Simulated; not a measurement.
Base system: NaF in the rock salt structure (space group Fm-3m, No. 225).

```yaml
crystal:
  lattice:
    - [0.00000, 2.35059, 2.35059]
    - [2.35059, 0.00000, 2.35059]
    - [2.35059, 2.35059, 0.00000]
  atoms:
    - { symbol: Na, position: [0.00000, 0.00000, 0.00000] }
    - { symbol: F, position: [0.50000, 0.50000, 0.50000] }
```

Cartesian axes are those of the cell as printed.

Level of theory: PBE, scalar-relativistic without spin-orbit coupling.

Before the change:

The band gap is 6.09 eV.

Perturbation: biaxial strain +1.67 %, plane normal [111], relaxed out of plane (Cartesian); in-plane vectors clamped, the third vector and the atoms free.

Task: What does the calculation give for the band gap after the change?

Result: The band gap falls by 0.16 eV to 5.93 eV.

Task: What does the calculation give for the ratio −ε⊥/ε∥ after the change?

Result: The ratio −ε⊥/ε∥ amounts to 0.67.

Whether these cells are dynamically stable was not tested.
